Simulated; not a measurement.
We consider spinel ZnAl2O4, described by r²SCAN (PAW).

Numerical settings: plane-wave cutoff 560 eV, 8×8×8 k mesh, Fermi–Dirac smearing 0.01 eV, scalar-relativistic PAW data made under PBE.

On both sides of the equilibrium volume: at 9.227 Å³/atom the pressure is 4.46 GPa and the direct gap at Γ 4.926 eV; at 9.604 Å³/atom they are -4.06 GPa and 4.618 eV. The fitted bulk modulus is 213 GPa.

### Question
Work out the volume deformation potential of this gap and its pressure coefficient, in two ways.

### Answer
a_V = dE_g/d ln V = (4.618 − 4.926)/ln(9.604/9.227) = -7.69 eV. Since dP = −B d ln V, dE_g/dP = −a_V/B = 36 meV/GPa. Straight from the pressures: (4.926 − 4.618)/(4.46 − (-4.06)) = 36 meV/GPa. At this level and over this range the gap at Γ widens under pressure.
